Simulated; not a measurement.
A structure of ZrS2 on ZrS2 (ZrS2 octahedral (1T); facing atoms over hollows or bridges) off equilibrium:

```xyz
6
Lattice="3.6489 0.0000 0.0000 -1.8245 3.1601 0.0000 0.0000 0.0000 27.1000" Properties=species:S:1:pos:R:3 pbc="T T T"
S      1.8245     1.0534     9.0000
Zr     0.0000     0.0000    10.4500
S      0.0000     2.1067    11.9000
S     -0.9122     1.5800    15.2000
Zr     0.9122     0.5267    16.6500
S      0.9122     2.6334    18.1000
```

Computed with PBE+D3(BJ) (plane waves to 420 eV, PAW). Scalar-relativistic, without spin–orbit coupling. Its k-point mesh 9×9×1, Fermi–Dirac width 0.01 eV. A dipole correction is on.

Task: What forces act on the atoms (eV/Å, in the order given)?

Result: 
```tsv
atom	Fx	Fy	Fz
S1	0.006	0.003	-0.089
Zr2	0.001	0.000	0.046
S3	0.024	0.014	0.099
S4	-0.024	-0.014	-0.099
Zr5	-0.001	0.000	-0.046
S6	-0.006	-0.003	0.089
```
